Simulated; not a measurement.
Consider the energy of the reaction as written. Reaction: 24 Al2O3 (corundum) → cell A + 1/2 O2 (gas). Negative: the products are lower in energy.

Cell A: a periodic cell of Al2O3 (corundum, R-3c) with one neutral oxygen vacancy and otherwise perfect stacking, composition Al48O71, 80.1 Å² in cross-section and 13.1 Å long, its in-plane vectors held at the host's; spin state with PBE: run without spin, k-point mesh 3×3×2.
```xyz
119
Lattice="9.6175 0.0000 -0.0037 -4.8087 8.3290 0.0000 -0.0051 -0.0029 13.1187" Properties=species:S:1:pos:R:3 pbc="T T T"
Al     0.0004     0.0008     1.9410
Al     2.4040     1.3884     2.4324
Al     0.0010     2.7761     0.2460
Al     0.0003     2.7711     4.1425
Al     2.4031     1.3868     6.3116
Al     0.0445     2.8475     6.8605
Al    -0.0006     0.0051     4.6239
Al    -0.0024    -0.0059     8.4986
Al    -0.0073     2.7716    10.6856
Al    -0.0060    -0.0041    11.1786
Al     2.4003     1.3851     8.9910
Al     2.3983     1.3852    12.8703
O      3.3376     0.0003     3.2779
O      3.8766     1.3876     1.0910
O     -1.6670     2.8916     3.2829
O      1.6682     2.6623     1.0920
O      0.7384     1.2752     3.2809
O      1.6678     0.1124     1.0930
O      0.9356     1.3828     7.6551
O      1.4810     2.7818     5.4683
O      3.1414     0.1046     7.6513
O     -0.7312     4.0612     5.4678
O      3.1374     2.6541     7.6475
O     -0.7262     1.5074     5.4663
O     -1.4782     2.7742    12.0237
O      1.4669    -0.0050     9.8387
O      0.7293     1.4966    12.0257
O     -0.7422     1.2688     9.8408
O      0.7322     4.0470    12.0208
O      1.6532     2.8812     9.8344
Al    -2.4037     4.1647     1.9394
Al     0.0009     5.5499     2.4335
Al    -2.4047     6.9401     0.2470
Al    -2.4052     6.9428     4.1228
Al    -0.0084     5.5634     6.3025
Al    -2.4103     6.9403     6.8039
Al    -2.4070     4.1640     4.6186
Al    -2.4090     4.1585     8.5015
Al    -2.4142     6.9361    10.6851
Al    -2.4149     4.1605    11.1811
Al    -0.0111     5.5619     9.0002
Al    -0.0040     5.5471    12.8692
O      0.9319     4.1622     3.2819
O      1.4718     5.5518     1.0920
O      5.5440     7.0536     3.2767
O     -0.7359     6.8263     1.0920
O     -1.6683     5.4405     3.2798
O     -0.7360     4.2771     1.0919
O     -1.4598     5.5407     7.6534
O     -0.9340     6.9449     5.4647
O     -3.1401     8.2143     5.4661
O      0.7343     6.8075     7.6493
O     -3.1385     5.6649     5.4692
O     -3.8831     6.9362    12.0249
O     -0.9298     4.1603     9.8286
O     -1.6734     5.6610    12.0224
O     -3.1466     5.4332     9.8363
O     -1.6750     8.2115    12.0248
O     -0.7447     7.0542     9.8380
Al     4.8087    -0.0006     1.9369
Al     7.2143     1.3903     2.4312
Al     4.8070     2.7759     0.2430
Al     4.8093     2.7760     4.1241
Al     7.2355     1.3945     6.3075
Al     4.8091     2.7720     6.8041
Al     4.8118     0.0027     4.6176
Al     4.8062     0.0014     8.4988
Al     4.7987     2.7760    10.6788
Al     4.8015    -0.0017    11.1798
Al     7.2108     1.3842     8.9891
Al     7.2074     1.3852    12.8691
O      3.3369     8.3304     3.2758
O      8.6851     1.3890     1.0896
O      3.1421     2.8895     3.2769
O      6.4767     2.6634     1.0902
O      5.5462     1.2748     3.2777
O      6.4768     0.1127     1.0908
O      5.7435     1.3848     7.6509
O      6.2846     2.7758     5.4649
O      7.9486     0.1102     7.6491
O      4.0751     4.0500     5.4619
O      7.9559     2.6666     7.6538
O      4.0736     1.5000     5.4640
O      3.3292     2.7710    12.0218
O      6.2748    -0.0056     9.8334
O      5.5396     1.4984    12.0222
O      4.0678     1.2705     9.8366
O      5.5375     4.0482    12.0232
O      6.4733     2.8858     9.8373
Al     2.4032     4.1630     1.9379
Al     4.8083     5.5527     2.4298
Al     2.4031     6.9399     0.2445
Al     2.4071     6.9446     4.1216
Al     4.8074     5.5493     6.3098
Al     2.4059     6.9384     6.8012
Al     2.4062     4.1650     4.6171
Al     2.3146     4.1581     8.4422
Al     2.4002     6.9395    10.6841
Al     2.4028     4.1582    11.1602
Al     4.7861     5.5330     8.9914
Al     4.8003     5.5492    12.8677
O      5.7409     4.1648     3.2770
O      6.2806     5.5521     1.0894
O      0.7369     7.0526     3.2802
O      4.0717     6.8275     1.0900
O      3.1394     5.4402     3.2789
O      4.0712     4.2778     1.0906
O      3.3242     5.5452     7.6451
O      3.8757     6.9387     5.4616
O      5.5418     4.2733     7.6498
O      1.6708     8.2145     5.4663
O      5.5405     6.8202     7.6480
O      1.6648     5.6583     5.4740
O      0.9253     6.9380    12.0228
O      3.8604     4.1555     9.8364
O      3.1321     5.6624    12.0198
O      1.6513     5.4367     9.8349
O      3.1343     8.2125    12.0220
O      4.0653     7.0472     9.8340
```

Reference: Al2O3 (corundum, R-3c), 40 atoms in the cell, the relaxed perfect crystal repeated, atoms not moved again, k-point mesh 3×3×5 on the run's own vectors.

Reference: an isolated O2 molecule (triplet) in a box of 11 × 11 × 13 Å.

All numbers come from an electronic-structure code, plane waves with PAW, the program's default PAW set, cutoff 420 eV, 500 eV for r2SCAN. The structures are at rest with PBE, within the held lattices; other levels are single points on them. HSE06 runs on coarser k-point meshes, mended by the PBE difference between the two meshes. Neutral cells; Fermi-Dirac smearing of at most 0.05 eV in the solids, energies taken to zero width. The lattices are those relaxed with PBE, so at other levels the solids can be strained, which adds to the spread. Larger cells are relaxed from a start prepared with the learned potential CHGNet, on a coarser mesh till forces fall under 0.03 eV/Å, which some starts already meet. A dispersion term (D3(BJ), or D4 for r2SCAN) was computed beside these levels and is taken off wherever the name lacks it. No zero-point or thermal terms. No structure search was made; lower ones may exist. No correction for cell size. Cell A has symmetry C2 within 0.02 Å and got no random move, so less symmetric positions, which may lie lower, weren't tried.

Task: What is the computed value (HSE06)?

Result: 7.18 eV, for 24 Al2O3 (corundum) → cell A + 1/2 O2 (gas).

Task: List the value at the remaining levels and say how far they part.

Result: 
| Level | value (eV) | less HSE06 |
|---|---|---|
| PBE | 6.72 | -0.46 |
| r2SCAN | 7.49 | 0.31 |

The levels shown span 0.77 eV, from PBE (6.72) to r2SCAN (7.49).
